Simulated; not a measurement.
The reference is MgS in the rock salt structure (space group Fm-3m, No. 225; a = 5.2297 Å). Axes: x, y, z lie along the cube axes.

The values are results of PBE, no spin-orbit coupling, not measurements.

Before the change:

* **Smallest direct gap**: 3.60 eV
* **Electron mass**: 0.52 mₑ along k, 0.29 mₑ across (at X)

One thing is altered: uniaxial strain ε_zz = −0.50 %, all other strain components held at zero, atoms relaxed at fixed cell.

Problem. What does the calculation give for the smallest direct gap and electron mass after the change?

Solution. The smallest direct gap increases by 0.031 eV (3.60 eV → 3.64 eV); the electron mass stays 0.52 mₑ along k, 0.29 mₑ across (at X).

Masses are band curvatures over ±0.01 Å⁻¹ around the edge. Along k means along the line from Γ to the band edge. No phonon test of stability was made.
